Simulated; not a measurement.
**Short convergence ladders for Ni3Fe (P4mm, 4 atoms in the cell)**

```
Ni3Fe
1.0
    3.53935     0.00000     0.00000
    0.00000     3.53935     0.00000
    0.00000     0.00000     3.53935
Fe Ni
1 3
Cartesian
  0.00000   0.00000   0.05000
  0.00000   1.76968   1.76968
  1.76968   0.00000   1.76968
  1.76968   1.76968   0.00000
```
Moments meant for the start (each program seeds them in its own way; μB, in the order of the atoms Fe Ni Ni Ni): 3.0 0.5 0.5 0.5.

Base method: PBE (plane waves, PAW).

Base settings: basis.ecutwfc = 420 eV; kpoints.mp_grid.grid = 9 9 9; hamiltonian.xc = pbe; hamiltonian.pseudopotentials = {kind: paw} (the program's default PAW files); magnetization.spin_polarized = true; scf.occupations.method = gaussian; scf.occupations.width = 0.1 eV.

The count of work is k-points × plane waves × bands × iterations; it is no time. 

**The k-point mesh**

Only quantities that move along the ladder and can be compared are tabulated.

```csv
kpoints.mp_grid.grid,free energy less the last step's (meV/atom),pressure (GPa),largest difference of a force vector from the last step's (eV/Å),net moment (μB/atom),count of work / last
2 2 2,119.50,0.40,0.020,1.187,0.044
3 3 3,-27.84,0.00,0.006,1.111,0.048
4 4 4,-11.62,0.45,0.017,1.211,0.13
6 6 6,-3.57,1.06,0.002,1.222,0.30
9 9 9,1.27,1.03,0.003,1.205,0.60
11 11 11,0.00,0.86,0.000,1.198,1.0
```

Coarsest kpoints.mp_grid.grid that holds the net moment within 0.05 μB/atom of the last step, with all finer ones: 4 4 4, at 0.13 of the last step's count of work; the step before is off by 0.087 μB/atom.

Coarsest kpoints.mp_grid.grid that holds the pressure within 0.5 GPa of the last step, with all finer ones: 4 4 4, at 0.13 of the last step's count of work; the step before is off by 0.86 GPa.

Coarsest kpoints.mp_grid.grid that holds the free energy within 5 meV/atom of the last step, with all finer ones: 6 6 6, at 0.30 of the last step's count of work; the step before is off by 12 meV/atom.

**The k-point mesh at a smearing width of 0.02 eV**

In this ladder: scf.occupations.width = 0.02 eV.

Only quantities that move along the ladder and can be compared are tabulated.

| kpoints.mp_grid.grid | free energy less the last step's (meV/atom) | pressure (GPa) | largest difference of a force vector from the last step's (eV/Å) | net moment (μB/atom) | count of work / last |
|---|---|---|---|---|---|
| 3 3 3 | -26.49 | 0.01 | 0.009 | 1.111 | 0.024 |
| 5 5 5 | -8.06 | 1.08 | 0.002 | 1.216 | 0.062 |
| 7 7 7 | 0.89 | 1.56 | 0.005 | 1.262 | 0.14 |
| 15 15 15 | 0.00 | 0.99 | 0.000 | 1.215 | 1.0 |

Coarsest kpoints.mp_grid.grid that holds the net moment within 0.02 μB/atom: not settled: the last two steps still differ by 0.047 μB/atom, over half the tolerance, so the ladder does not show it.

**The k-point mesh at a smearing width of 0.3 eV**

In this ladder: scf.occupations.width = 0.3 eV.

Only quantities that move along the ladder and can be compared are tabulated.

```tsv
kpoints.mp_grid.grid	free energy less the last step's (meV/atom)	pressure (GPa)	net moment (μB/atom)	count of work / last
3 3 3	-29.41	0.07	1.111	0.021
5 5 5	-4.68	1.21	1.210	0.062
7 7 7	0.73	1.24	1.202	0.14
15 15 15	0.00	1.09	1.199	1.0
```

Coarsest kpoints.mp_grid.grid that holds the pressure within 0.5 GPa of the last step, with all finer ones: 5 5 5, at 0.062 of the last step's count of work; the step before is off by 1.0 GPa.

Coarsest kpoints.mp_grid.grid that holds the free energy within 2 meV/atom of the last step, with all finer ones: 7 7 7, at 0.14 of the last step's count of work; the step before is off by 4.7 meV/atom.

Coarsest kpoints.mp_grid.grid that holds the net moment within 0.05 μB/atom of the last step, with all finer ones: 5 5 5, at 0.062 of the last step's count of work; the step before is off by 0.088 μB/atom.

On the base run: the starting cell has typed, rounded lattice constants, without a prior relaxation at this level. Its lattice was rescaled by up to half a per cent. One atom was moved a little off its site on purpose. The magnetic order is the one reached from the typed start; others were not searched systematically. The program's pressure includes its estimate of the finite-basis (Pulay) stress.

Keys are those of the program.
